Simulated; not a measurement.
Abridged output:

```
Pseudopotential: V, paw, valence charge 13
Pseudopotential: N, paw, valence charge 5
Crystal: 9 atoms, lattice volume = 91.474 Å³
Basis set: ecut = 420 eV, 1749 PW (Γ), exchange–correlation on 72×72×64 points (8 copies of the dense FFT grid, shifted against one another)
Bands: 56, of which v1, the nominal top of the filled ones, is band 47 counted from 1 (46 counted from 0)
Symmetry: 12 space group operations
k-points: 136 of 1210
Functional: x = pbesol(κ = 0.804, μ = 0.12345679012345678), c = pbesol(β = 0.046)
SCF iter   1: F=—  HF=-18457.307851 eV  |F-HF|=—  |Δ(HF+E_count)|=         —  Δρ=1.36e-2  dr2=1.29e-1  ethr=1.77e-3  ⟨swp⟩=5.8  Hψ=25890  notcnv=0
SCF iter   2: F=—  HF=-18457.272007 eV  |F-HF|=—  |Δ(HF+E_count)|=   3.58e-2  Δρ=5.65e-3  dr2=2.49e-2  ethr=1.38e-4  ⟨swp⟩=2.0  Hψ=12737  notcnv=0  defer=4
SCF 1 converged in 10 iterations: F = -18457.265128 eV  dr2 = 2.81e-11
SCF converged after 10 iterations
Free energy (F): -18457.265128 eV
Internal energy: -18457.225712 eV  (E = F + TS)
E sigma→0 (E₀):  -18457.245420 eV
Entropy (-TS):   -0.039416 eV (-4.380 meV/atom)
Fermi energy:    17.774093 eV
--- Forces (eV/Å), atoms counted from 1 ---
  atom   1  V      0.00000010    -0.00000000    -0.00001177
  atom   2  V     -0.00000010     0.00000000     0.00001177
  atom   3  V     -0.00000005     0.00000009    -0.00001177
  atom   4  V      0.00000005    -0.00000009     0.00001177
  atom   5  V     -0.00000005    -0.00000009    -0.00001177
  atom   6  V      0.00000005     0.00000009     0.00001177
  atom   7  N      0.00000000    -0.00000000     0.00000000
  atom   8  N      0.00000000    -0.00000000     0.00000000
  atom   9  N      0.00000000     0.00000000     0.00000000
--- Stress (GPa, compression-positive) ---
        0.002937      -0.000000       0.000000
        0.000000       0.002937      -0.000000
        0.000000       0.000000      -0.003069
  P = ⅓ Tr σ = 0.0009 GPa (0.009 kbar)
```

### Question
What was computed, and what are the main results?

### Answer
V2N, 9 atoms in the cell, with PBEsol, spin-orbit coupling left out. The last SCF converged to F = -18457.265128 eV, or -2050.8072 eV per atom, at a pressure of 0.00 GPa. The total energy compares only with runs of the same code, potentials and settings.

No phonon test of stability was made. Starting moments died away, wholly or in part, for the base; another magnetic solution may exist. All final runs are without spin polarisation. An odd electron count without spin: V2N. The cell is V2N (space group P-31m, No. 162; a cell from a computed database, its experimental status unchecked).
